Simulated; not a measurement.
A periodic model of amorphous Ni38P10:

```
Ni19P5
1.0
    7.91048     0.15524     0.05708
    0.15524     7.83594    -0.32018
    0.05708    -0.32018     8.68694
Ni P
38 10
Direct
  0.89226   0.58200   0.07147
  0.34402   0.90312   0.23963
  0.79840   0.94016   0.28519
  0.54545   0.94262   0.45496
  0.12347   0.20852   0.95388
  0.81124   0.25821   0.12778
  0.14303   0.66680   0.61706
  0.61589   0.69280   0.25264
  0.39400   0.65462   0.81811
  0.63739   0.84506   0.70606
  0.92793   0.91379   0.56805
  0.20702   0.99516   0.48220
  0.37793   0.95624   0.96550
  0.65273   0.10053   0.90200
  0.49374   0.41169   0.28468
  0.14527   0.76083   0.04009
  0.79907   0.47009   0.34928
  0.72643   0.17010   0.61470
  0.02598   0.69609   0.33437
  0.59043   0.47269   0.02686
  0.15005   0.92588   0.78972
  0.10145   0.50246   0.84848
  0.38874   0.09524   0.72082
  0.84205   0.34696   0.86118
  0.56753   0.56052   0.55814
  0.42203   0.24299   0.48899
  0.07675   0.22875   0.66118
  0.23892   0.19452   0.22445
  0.52840   0.35655   0.76716
  0.91230   0.74625   0.82282
  0.96148   0.19062   0.38947
  0.26699   0.46597   0.09284
  0.33965   0.67332   0.39821
  0.88609   0.49500   0.61781
  0.65665   0.79899   0.99455
  0.55053   0.09918   0.17445
  0.16484   0.42140   0.43318
  0.91892   0.97383   0.02746
  0.69273   0.58213   0.80479
  0.90594   0.06705   0.79447
  0.07284   0.95699   0.24527
  0.36736   0.82799   0.62319
  0.41490   0.69688   0.07920
  0.67852   0.21349   0.37317
  0.41049   0.23654   0.98613
  0.76304   0.73040   0.46589
  0.03208   0.40149   0.20810
  0.28268   0.41617   0.66605
```

Calculation: PBE, scalar-relativistic without spin-orbit coupling (plane waves to 420 eV, PAW). Neutral PBE cell, which sets geometry, pressure and energy: sampling: a 2×2×2 Γ-centred mesh; Fermi-Dirac width 0.1 eV; no spin polarisation.

It comes from a melt-quench run on a machine-learned potential (CHGNet), relaxed afterwards by DFT. The hot cell started wider than the set density and was brought back towards it in steps. It is the lowest in DFT energy of 3 quenches. It is a model cell: composition and starting density were chosen by hand, and all elements were melted together. No dispersion term was used. Its density started from a set value of 7.73 and ended at 7.85 g/cm³. The simulated quench (nominally 130 K/ps over its main leg) is rapid and tends to freeze in more defects than a deposited or slowly cooled glass has. A cell of this size samples the disorder only roughly. Volume and shape were free in the relaxation.

**Question.** Give the pressure and the spacing of the highest filled and lowest empty levels.

**Answer.** 
* **Pressure on a 2×2×2 Γ-centred mesh**: 0.04 GPa
* **Largest force and stress component on that mesh (the relaxation ran on one k-point at (1/4, 1/4, 1/4))**: 0.16 eV/Å and 0.3 GPa
* **Gap on a 2×2×2 Γ-centred mesh (PBE)**: none; the highest filled and lowest empty bands overlap by about 0.1 eV, so the cell is a metal

Bonds are counted up to Ni-Ni 3.04 Å, Ni-P 2.70 Å, P-P 2.57 Å.
